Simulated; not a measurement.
Base system: Mg₃Sb₂ (space group P-3m1, No. 164).

```
Mg3Sb2
1.0
    4.56691     0.00000     0.00000
   -2.28346     3.95506     0.00000
    0.00000     0.00000     7.24702
Sb Mg
2 3
Cartesian
  0.00000   2.63671   1.65774
  2.28346   1.31835   5.58928
  0.00000   0.00000   0.00000
  0.00000   2.63671   4.59131
  2.28346   1.31835   2.65571
```

The other end (x = 1) is Na3Sb2 (space group P-3m1, No. 164; a hypothetical phase, not in the database extracts checked): 32.48 Å³/atom, gap zero; this end may not be an ambient phase.

Method: r2SCAN (PAW, no SOC).

Na replaces a fraction x of Mg; each row is one arrangement (x, atoms in the cell, starting space group or random), fully relaxed.

One change was made to it. Results:

The band gap goes from 0.61 eV to zero; the shortest interatomic distance goes up by 0.061 Å to 2.880 Å; the deviation of the volume from the linear (Vegard-type) interpolation amounts to -4.0 %.

Problem. Which change produced these results?
A) x(Na) = 0.167, 10 atoms, P-3m1
B) x(Na) = 0.167, 10 atoms, Pm
C) x(Na) = 0.5, 10 atoms, P3m1
D) x(Na) = 0.5, 10 atoms, C2/m

Solution. C, x(Na) = 0.5, 10 atoms, P3m1. For comparison, the shortest interatomic distance in the other runs: x(Na) = 0.167, 10 atoms, P-3m1 gives 2.804 Å; x(Na) = 0.167, 10 atoms, Pm gives 2.799 Å; x(Na) = 0.5, 10 atoms, C2/m gives 2.853 Å.

These are small ordered cells, not random alloys; other orderings at the same x differ. With Sb present, leaving out spin-orbit coupling can change the band edges. Stability against distortions was not tested. The final runs are not spin-polarised. An odd electron count without spin: Na3Mg3Sb4, Na3Sb2 and NaMg5Sb4. Na3Sb2 changed shape or symmetry markedly on relaxing and may have left the parent's structure type. Under x(Na) = 0.5, 10 atoms, P3m1 the cell changed shape so far that it is another structure. The C2/m cell at the same x also changed shape markedly on relaxing and may have left the parent's structure type.
